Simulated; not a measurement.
The reference is Ba2HfS4 (space group I4/mmm, No. 139; a = 4.924 Å, c = 15.737 Å; a cell from a computed database, its experimental status unchecked).

All numbers come from r2SCAN+rVV10 (PAW; 500 eV plane waves; spin-orbit coupling left out), earlier PAW set.

For the base:

| Item | Result |
|---|---|
| Shortest interatomic distance | 2.462 Å |

It is then changed as follows: the layers are restacked (one layer a cell, next layer not shifted, start P4/mmm; a/√3 is a third of the long diagonal of a hexagonal layer's cell, and shifts in brackets are in units of the in-plane vectors) and relaxed.

Starting cell:

```xyz
7
Lattice="-4.9239 0.0000 0.0000 0.0000 -4.9239 0.0000 0.0000 0.0000 7.8686" Properties=species:S:1:pos:R:3 pbc="T T T"
S      0.0000     0.0000     0.0000
Ba    -2.4620    -2.4620     0.3213
S     -2.4620     0.0000     2.5583
Hf     0.0000     0.0000     2.5583
S      0.0000    -2.4620     2.5583
Ba    -2.4620    -2.4620     4.7952
S      0.0000    -4.9239     5.1165
```

Q: How does this affect the layer repeat distance?

A: The layer repeat distance is 10.17 Å.

Q: What happens to the gap between layers?

A: The gap between layers amounts to 5.03 Å.

Q: What does the calculation give for the gap character after the change?

A: The gap character (in this cell's own zone, which can be folded) is indirect, k = (0, 0.286, 0) in the run's primitive reciprocal basis → Γ.

Q: Predict the new shortest interatomic distance.

A: The shortest interatomic distance drops by 0.030 Å to 2.432 Å.

With Hf present, leaving out spin-orbit coupling can change the band edges. Whether these cells are dynamically stable was not tested. Labels are those of the standard path for the cell's own space group.
